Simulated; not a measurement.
Consider interstitial Na in BeS (F-43m), charge state +1. The step: one Na atom jumps by itself; the atom moves 2.11 Å along (-0.25, -0.25, -0.25) of the unit cell; the moving atom starts with neighbours 4 Be at 2.32; 6 S at 2.51 Å and ends with 6 Be at 2.58; 4 S at 2.29 Å. A PBE band (plane-wave PAW, a 2×2×2 k-point mesh shifted by half a step, 64 host sites, 43 SCF runs with any check of the saddle's order, static, no finite-size correction) gives a forward barrier of 1.38 eV. The saddle point's order was not checked, and it lies on a symmetry element of the cell, where a band can be held. The charge state is imposed; whether it is stable for some Fermi level was not computed. Sites that were not tried may lie lower.

Single points at the band's start and saddle point can refine it. Rough cost of one point, in units of the band's mean SCF on the same machine:

| Level | Cost of one point |
|---|---|
| PBE, Γ point alone | under 2 |
| HSE06, Γ point alone | about 3 |

Question: Which of these move the barrier by more than 0.1 eV, and how far does each move it?

Answer: Not one does. PBE, Γ point alone: -0.03 eV; HSE06, Γ point alone: +0.05 eV. Each functional is compared with PBE at the same k-points.

The program is an electronic-structure code.
